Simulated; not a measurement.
Input:

```yaml
crystal:
  lattice:
    - [3.61420, 0.00000, 0.00000]
    - [0.00000, 3.61420, 0.00000]
    - [0.00000, 0.00000, 10.22257]
  atoms:
    - { symbol: Zr, position: [0.00000, 0.00000, 0.74973] }
    - { symbol: Hf, position: [0.50000, 0.50000, 0.50000] }
    - { symbol: Zr, position: [0.00000, 0.00000, 0.25027] }
    - { symbol: Zr, position: [0.50000, 0.50000, 0.00000] }
    - { symbol: O, position: [0.50000, 0.00000, 0.62431] }
    - { symbol: O, position: [0.00000, 0.50000, 0.37569] }
    - { symbol: O, position: [0.50000, 0.00000, 0.12516] }
    - { symbol: O, position: [0.00000, 0.50000, 0.87484] }
    - { symbol: O, position: [0.50000, 0.00000, 0.37569] }
    - { symbol: O, position: [0.00000, 0.50000, 0.12516] }
    - { symbol: O, position: [0.50000, 0.00000, 0.87484] }
    - { symbol: O, position: [0.00000, 0.50000, 0.62431] }
```

No spin polarisation.

Computed with plane-wave PAW DFT at the PBE level (unnamed code 420 eV), no SOC. Γ-centred 9×9×4 mesh, Fermi–Dirac width 0.05 eV.

Q: What is the computed gap character (in this cell's own zone, which can be folded)?

A: Indirect, M → Γ.

Q: Estimate the band gap.

A: 3.31 eV.

These are small ordered cells, not random alloys; other orderings at the same x differ. With Hf present, leaving out spin-orbit coupling can change the band edges. No phonon test of stability was made. The cell was made from HfO2 by this change: x(Zr) = 0.75, 12 atoms, P4/mmm.
